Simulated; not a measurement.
Step 1 of the relaxation of H interstitial in TiB2 (P6/mmm), charge 0: positions (Å) and forces (eV/Å). Method: PBE, PAW (plane waves to 420 eV). 4×4×4 Γ-centred k-points, no spin polarisation. The relaxation began from host sites. No random moves were made, so the site's symmetry is held. Other starts of this defect can end lower.

```
145
Lattice="12.1280 0.0000 0.0000 -6.0640 10.5031 0.0000 0.0000 0.0000 9.6726" Properties=species:S:1:pos:R:3:forces:R:3 pbc="T T T"
Ti     0.0000     0.0000     0.0000    0.0000   -1.0293    0.0000
B      0.0000     1.7505     1.6121    0.0000    0.0000    0.4226
B      1.5160     0.8753     1.6121    0.2207   -0.1274    0.1874
Ti     0.0000     0.0000     3.2242    0.0000   -0.0338   -0.0551
B      0.0000     1.7505     4.8363    0.0000    0.0000    0.0000
B      1.5160     0.8753     4.8363    0.0062   -0.0036    0.0000
Ti     0.0000     0.0000     6.4484    0.0000   -0.0338    0.0551
B      0.0000     1.7505     8.0605    0.0000    0.0000   -0.4226
B      1.5160     0.8753     8.0605    0.2207   -0.1274   -0.1874
Ti    -1.5160     2.6258     0.0000   -0.8914    0.5146    0.0000
B     -1.5160     4.3763     1.6121   -0.0188    0.0273    0.0109
B      0.0000     3.5010     1.6121    0.0000    0.2549    0.1874
Ti    -1.5160     2.6258     3.2242   -0.0293    0.0169   -0.0551
B     -1.5160     4.3763     4.8363    0.0053   -0.0038    0.0000
B      0.0000     3.5010     4.8363    0.0000    0.0072    0.0000
Ti    -1.5160     2.6258     6.4484   -0.0293    0.0169    0.0551
B     -1.5160     4.3763     8.0605   -0.0188    0.0273   -0.0109
B      0.0000     3.5010     8.0605    0.0000    0.2549   -0.1874
Ti    -3.0320     5.2516     0.0000    0.0104    0.0097    0.0000
B     -3.0320     7.0021     1.6121   -0.0038   -0.0022   -0.0067
B     -1.5160     6.1268     1.6121    0.0059    0.0021   -0.0046
Ti    -3.0320     5.2516     3.2242    0.0004    0.0038    0.0002
B     -3.0320     7.0021     4.8363   -0.0004   -0.0002    0.0000
B     -1.5160     6.1268     4.8363   -0.0006    0.0023    0.0000
Ti    -3.0320     5.2516     6.4484    0.0004    0.0038   -0.0002
B     -3.0320     7.0021     8.0605   -0.0038   -0.0022    0.0067
B     -1.5160     6.1268     8.0605    0.0059    0.0021    0.0046
Ti    -4.5480     7.8774     0.0000    0.0136    0.0042    0.0000
B     -4.5480     9.6279     1.6121    0.0142   -0.0299    0.0109
B     -3.0320     8.7526     1.6121    0.0048    0.0041   -0.0046
Ti    -4.5480     7.8774     3.2242    0.0035   -0.0016    0.0002
B     -4.5480     9.6279     4.8363   -0.0006    0.0065    0.0000
B     -3.0320     8.7526     4.8363    0.0016   -0.0017    0.0000
Ti    -4.5480     7.8774     6.4484    0.0035   -0.0016   -0.0002
B     -4.5480     9.6279     8.0605    0.0142   -0.0299   -0.0109
B     -3.0320     8.7526     8.0605    0.0048    0.0041    0.0046
Ti     3.0320     0.0000     0.0000    0.0243   -0.0140    0.0000
B      3.0320     1.7505     1.6121    0.0330    0.0027    0.0109
B      4.5480     0.8753     1.6121   -0.0011   -0.0062   -0.0046
Ti     3.0320     0.0000     3.2242   -0.0387    0.0224   -0.0367
B      3.0320     1.7505     4.8363   -0.0060   -0.0027    0.0000
B      4.5480     0.8753     4.8363    0.0023   -0.0006    0.0000
Ti     3.0320     0.0000     6.4484   -0.0387    0.0224    0.0367
B      3.0320     1.7505     8.0605    0.0330    0.0027   -0.0109
B      4.5480     0.8753     8.0605   -0.0011   -0.0062    0.0046
Ti     1.5160     2.6258     0.0000    0.8914    0.5146    0.0000
B      1.5160     4.3763     1.6121    0.0188    0.0273    0.0109
B      3.0320     3.5010     1.6121    0.0247    0.0143    0.0242
Ti     1.5160     2.6258     3.2242    0.0293    0.0169   -0.0551
B      1.5160     4.3763     4.8363   -0.0053   -0.0038    0.0000
B      3.0320     3.5010     4.8363   -0.0027   -0.0016    0.0000
Ti     1.5160     2.6258     6.4484    0.0293    0.0169    0.0551
B      1.5160     4.3763     8.0605    0.0188    0.0273   -0.0109
B      3.0320     3.5010     8.0605    0.0247    0.0143   -0.0242
Ti     0.0000     5.2516     0.0000    0.0000    0.0281    0.0000
B      0.0000     7.0021     1.6121    0.0000    0.0025   -0.0029
B      1.5160     6.1268     1.6121   -0.0059    0.0021   -0.0046
Ti     0.0000     5.2516     3.2242    0.0000   -0.0447   -0.0367
B      0.0000     7.0021     4.8363    0.0000    0.0102    0.0000
B      1.5160     6.1268     4.8363    0.0006    0.0023    0.0000
Ti     0.0000     5.2516     6.4484    0.0000   -0.0447    0.0367
B      0.0000     7.0021     8.0605    0.0000    0.0025    0.0029
B      1.5160     6.1268     8.0605   -0.0059    0.0021    0.0046
Ti    -1.5160     7.8774     0.0000   -0.0067   -0.0038    0.0000
B     -1.5160     9.6279     1.6121    0.0022   -0.0013   -0.0029
B      0.0000     8.7526     1.6121    0.0000    0.0000    0.0010
Ti    -1.5160     7.8774     3.2242    0.0042    0.0024   -0.0018
B     -1.5160     9.6279     4.8363    0.0088   -0.0051    0.0000
B      0.0000     8.7526     4.8363    0.0000    0.0000    0.0000
Ti    -1.5160     7.8774     6.4484    0.0042    0.0024    0.0018
B     -1.5160     9.6279     8.0605    0.0022   -0.0013    0.0029
B      0.0000     8.7526     8.0605    0.0000    0.0000   -0.0010
Ti     6.0640     0.0000     0.0000    0.0000    0.0077    0.0000
B      6.0640     1.7505     1.6121    0.0000    0.0044   -0.0067
B      7.5800     0.8753     1.6121    0.0011   -0.0062   -0.0046
Ti     6.0640     0.0000     3.2242    0.0000   -0.0048   -0.0018
B      6.0640     1.7505     4.8363    0.0000    0.0004    0.0000
B      7.5800     0.8753     4.8363   -0.0023   -0.0006    0.0000
Ti     6.0640     0.0000     6.4484    0.0000   -0.0048    0.0018
B      6.0640     1.7505     8.0605    0.0000    0.0044    0.0067
B      7.5800     0.8753     8.0605    0.0011   -0.0062    0.0046
Ti     4.5480     2.6258     0.0000    0.0032   -0.0139    0.0000
B      4.5480     4.3763     1.6121   -0.0040   -0.0023   -0.0058
B      6.0640     3.5010     1.6121    0.0000   -0.0038   -0.0021
Ti     4.5480     2.6258     3.2242    0.0031   -0.0022    0.0002
B      4.5480     4.3763     4.8363   -0.0069   -0.0040    0.0000
B      6.0640     3.5010     4.8363    0.0000   -0.0029    0.0000
Ti     4.5480     2.6258     6.4484    0.0031   -0.0022   -0.0002
B      4.5480     4.3763     8.0605   -0.0040   -0.0023    0.0058
B      6.0640     3.5010     8.0605    0.0000   -0.0038    0.0021
Ti     3.0320     5.2516     0.0000   -0.0104    0.0097    0.0000
B      3.0320     7.0021     1.6121    0.0038   -0.0022   -0.0067
B      4.5480     6.1268     1.6121   -0.0033    0.0019   -0.0021
Ti     3.0320     5.2516     3.2242   -0.0004    0.0038    0.0002
B      3.0320     7.0021     4.8363    0.0004   -0.0002    0.0000
B      4.5480     6.1268     4.8363   -0.0025    0.0015    0.0000
Ti     3.0320     5.2516     6.4484   -0.0004    0.0038   -0.0002
B      3.0320     7.0021     8.0605    0.0038   -0.0022    0.0067
B      4.5480     6.1268     8.0605   -0.0033    0.0019    0.0021
Ti     1.5160     7.8774     0.0000    0.0067   -0.0038    0.0000
B      1.5160     9.6279     1.6121   -0.0022   -0.0013   -0.0029
B      3.0320     8.7526     1.6121   -0.0048    0.0041   -0.0046
Ti     1.5160     7.8774     3.2242   -0.0042    0.0024   -0.0018
B      1.5160     9.6279     4.8363   -0.0088   -0.0051    0.0000
B      3.0320     8.7526     4.8363   -0.0016   -0.0017    0.0000
Ti     1.5160     7.8774     6.4484   -0.0042    0.0024    0.0018
B      1.5160     9.6279     8.0605   -0.0022   -0.0013    0.0029
B      3.0320     8.7526     8.0605   -0.0048    0.0041    0.0046
Ti     9.0960     0.0000     0.0000   -0.0243   -0.0140    0.0000
B      9.0960     1.7505     1.6121   -0.0330    0.0027    0.0109
B     10.6120     0.8753     1.6121   -0.2207   -0.1274    0.1874
Ti     9.0960     0.0000     3.2242    0.0387    0.0224   -0.0367
B      9.0960     1.7505     4.8363    0.0060   -0.0027    0.0000
B     10.6120     0.8753     4.8363   -0.0062   -0.0036    0.0000
Ti     9.0960     0.0000     6.4484    0.0387    0.0224    0.0367
B      9.0960     1.7505     8.0605   -0.0330    0.0027   -0.0109
B     10.6120     0.8753     8.0605   -0.2207   -0.1274   -0.1874
Ti     7.5800     2.6258     0.0000   -0.0032   -0.0139    0.0000
B      7.5800     4.3763     1.6121    0.0040   -0.0023   -0.0058
B      9.0960     3.5010     1.6121   -0.0247    0.0143    0.0242
Ti     7.5800     2.6258     3.2242   -0.0031   -0.0022    0.0002
B      7.5800     4.3763     4.8363    0.0069   -0.0040    0.0000
B      9.0960     3.5010     4.8363    0.0027   -0.0016    0.0000
Ti     7.5800     2.6258     6.4484   -0.0031   -0.0022   -0.0002
B      7.5800     4.3763     8.0605    0.0040   -0.0023    0.0058
B      9.0960     3.5010     8.0605   -0.0247    0.0143   -0.0242
Ti     6.0640     5.2516     0.0000    0.0000    0.0000    0.0000
B      6.0640     7.0021     1.6121    0.0000    0.0047   -0.0058
B      7.5800     6.1268     1.6121    0.0033    0.0019   -0.0021
Ti     6.0640     5.2516     3.2242    0.0000    0.0000    0.0025
B      6.0640     7.0021     4.8363    0.0000    0.0080    0.0000
B      7.5800     6.1268     4.8363    0.0025    0.0015    0.0000
Ti     6.0640     5.2516     6.4484    0.0000    0.0000   -0.0025
B      6.0640     7.0021     8.0605    0.0000    0.0047    0.0058
B      7.5800     6.1268     8.0605    0.0033    0.0019    0.0021
Ti     4.5480     7.8774     0.0000   -0.0136    0.0042    0.0000
B      4.5480     9.6279     1.6121   -0.0142   -0.0299    0.0109
B      6.0640     8.7526     1.6121    0.0000   -0.0286    0.0242
Ti     4.5480     7.8774     3.2242   -0.0035   -0.0016    0.0002
B      4.5480     9.6279     4.8363    0.0006    0.0065    0.0000
B      6.0640     8.7526     4.8363    0.0000    0.0031    0.0000
Ti     4.5480     7.8774     6.4484   -0.0035   -0.0016   -0.0002
B      4.5480     9.6279     8.0605   -0.0142   -0.0299   -0.0109
B      6.0640     8.7526     8.0605    0.0000   -0.0286   -0.0242
H      0.0000     1.7505     0.0000    0.0000    0.0000    0.0000
```

The cell's energy here lies 0.095 eV above the relaxed end, reached after 4 steps.
